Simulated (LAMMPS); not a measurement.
System: Al (fcc), a cell 116 Å long along the (001) normal (4032 atoms) with 53 % of it melted and the whole then held at 650 K and zero normal pressure.

Model: classical MD, pair style eam/alloy, file AlCu.eam.alloy; code LAMMPS.

```yaml
interface speed (growth positive): 107 ± 8 m/s
direction: the crystal grows
cost: roughly 4 core-minutes
```

Potential: file AlCu.eam.alloy of the LAMMPS distribution; its header cites Cai and Ye, Phys Rev B, 54, 8398-8410 (1996).

The ± values are statistical; the model's systematic error is not in them.

```tsv
t (ps)	crystalline share
0.000	0.467
3.000	0.496
6.000	0.574
9.000	0.638
12.00	0.676
15.00	0.733
18.00	0.793
21.00	0.857
24.00	0.965
```
